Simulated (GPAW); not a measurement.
Worked example: self-consistent single point of BaF2 (P1, 3 atoms in the cell) in GPAW.

Method of the run: PBE, GPAW PAW datasets PBE (gpaw-data 1.0.1) (plane waves; GPAW).

The change in words: atoms moved at random. Reference geometry:
```
BaF2
1.0
    0.00000     3.10000     3.10000
    3.10000     0.00000     3.10000
    3.10000     3.10000     0.00000
Ba F
1 2
Direct
  0.00000   0.00000   0.00000
  0.25000   0.25000   0.25000
  0.75000   0.75000   0.75000
```

Reference input (self-consistent single point, DFT PBE, plane waves, GPAW PAW datasets PBE (gpaw-data 1.0.1)): mode = pw; ecut = 950 eV; xc = PBE; kpts = 6 6 6; mesh shift (steps) = 0 0 0; occupations.name = fermi-dirac; occupations.width = 0.01 eV; nbands = -6; convergence.density = 1e-05 e/electron; convergence.energy = 1e-05 eV/electron; convergence.bands = -4; symmetry.symmorphic = false. This run's input differs from it in these lines:

```diff
@@ -8,5 +8,5 @@
                     [3.100000, 3.100000, 0.000000]],
-              positions=[[0.000000, 0.000000, 0.000000],
-                         [1.550000, 1.550000, 1.550000],
-                         [4.650000, 4.650000, 4.650000]],
+              positions=[[0.027587, 0.026279, -0.018141],
+                         [1.567543, 1.519487, 1.543986],
+                         [4.604870, 4.654235, 4.674155]],
               pbc=True)
```

Output, abridged:

```
     iter     time        total  log10-change:
                         energy   eigst   dens
iter:   1 --:--:--   -18.032673   +1.77
iter:   2 --:--:--   -17.786342   +0.52  -1.14
iter:   3 --:--:--   -17.110569   -0.01  -1.19
iter:   4 --:--:--   -17.107360   -0.63  -1.41
iter:   5 --:--:--   -17.175423   -1.21  -1.49
   [... 3 lines left out ...]
iter:   9 --:--:--   -17.134230   -2.69  -2.69
iter:  10 --:--:--   -17.134258   -3.29  -3.17
iter:  11 --:--:--   -17.134633   -3.01  -3.17
iter:  12 --:--:--   -17.134550   -3.68  -2.94
iter:  13 --:--:--   -17.134524c  -4.05  -2.96
iter:  14 --:--:--   -17.134410c  -4.41  -3.06
   [... lines left out ...]
iter:  17 --:--:--   -17.134271c  -6.00  -3.78
iter:  18 --:--:--   -17.134260c  -5.43  -3.76
iter:  19 --:--:--   -17.134258c  -5.84  -4.00
iter:  20 --:--:--   -17.134262c  -5.76  -4.17
iter:  21 --:--:--   -17.134258c  -5.36  -3.96
iter:  22 --:--:--   -17.134257c  -7.68c -4.42
iter:  23 --:--:--   -17.134259c  -5.68  -4.50
iter:  24 --:--:--   -17.134257c  -5.76  -4.16
iter:  25 --:--:--   -17.134258c  -6.65  -4.77
iter:  26 --:--:--   -17.134257c  -6.53  -4.48
iter:  27 --:--:--   -17.134258c  -6.99  -5.22c
iter:  28 --:--:--   -17.134257c  -7.08  -4.71
iter:  29 --:--:--   -17.134257c  -7.74c -5.40c
Converged after 29 iterations.

Dipole moment: (-1.110754, -1.053675, 0.740974) |e|*Ang

Energy contributions relative to reference atoms: (reference = -226706.004082)

Kinetic:        +20.862014
Potential:      -19.480852
External:        +0.000000
XC:             -18.491786
Entropy (-ST):   -0.000000
Local:           -0.023633
SIC:             +0.000000
--------------------------
Free energy:    -17.134257
Extrapolated:   -17.134257

Showing only first 2 kpts
 Kpt  Band  Eigenvalues  Occupancy
  0    10      1.77721    2.00000
  0    11      1.79874    2.00000
  0    12      8.62357    0.00000
  0    13     11.05899    0.00000

  1    10      1.68589    2.00000
  1    11      1.74252    2.00000
  1    12      9.20719    0.00000
  1    13     11.01691    0.00000

Fermi level: 3.80351

Gap: 6.789 eV
Transition (v -> c):
   [... lines left out ...]
Direct gap: 6.825 eV
Transition at: (s=0, k=0, n=11, [0.00, 0.00, 0.00])
Energy (eV): -17.134257

Forces in eV/Ang:
  0 Ba   -0.15683   -0.16831    0.11028
  1 F    -0.06078    0.14521    0.01607
  2 F     0.21767    0.02320   -0.12642

Stress tensor:
    -0.008362    -0.001872    -0.001352
    -0.001872    -0.008311     0.003408
    -0.001352     0.003408    -0.008369
Stress (GPa, Voigt): [-1.3397 -1.3316 -1.3408  0.546  -0.2166 -0.3   ]
```

The run converged in 29 iterations. GPAW prints stress with tension positive. Against the reference run the free energy rises by 4.8 meV/atom, the largest force goes from 0.000 to 0.255 eV/Å and the gap on the mesh goes from 6.800 to 6.789 eV.

The starting cell has typed, rounded lattice constants, without a prior relaxation at this level. For this run, on top of that: atoms moved at random.

Cost on one core of a shared machine: roughly 2 min.
